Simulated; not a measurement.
The reference is SrTe in the rock salt structure (space group Fm-3m, No. 225; a = 6.7190 Å). Axes: x, y, z lie along the cube axes.

Computed with PBE (plane waves to 420 eV, PAW, no SOC).

For the base:

The valence-band top at Γ comes out as 0.00, 0.00, 0.00 eV and the smallest direct gap comes out as 2.50 eV.

The change: tensor shear ε_xy = +0.57 % (engineering shear γ = 0.0114), atoms relaxed at fixed cell.

Task: What happens to the valence-band top at Γ?

Result: The valence-band top at Γ (three highest levels, from the VBM) changes from 0.00, 0.00, 0.00 eV to 0.00, -0.03, -0.05 eV.

Task: How does this affect the smallest direct gap?

Result: The smallest direct gap drops by 0.04 eV (2.50 eV → 2.46 eV).

Task: What does the calculation give for the stress after the change?

Result: The stress (xx, yy, zz, yz, xz, xy; compression positive) is (-0.01, -0.01, -0.01, 0.00, 0.00, -0.17) GPa.

Task: How does this affect the energy relative to the base?

Result: The energy hardly moves.

Spin-orbit coupling, missing from the scalar runs, can matter with Te. The cells carry an imposed strain or load. Whether these cells are dynamically stable was not tested.

The program is a code for electronic structure.
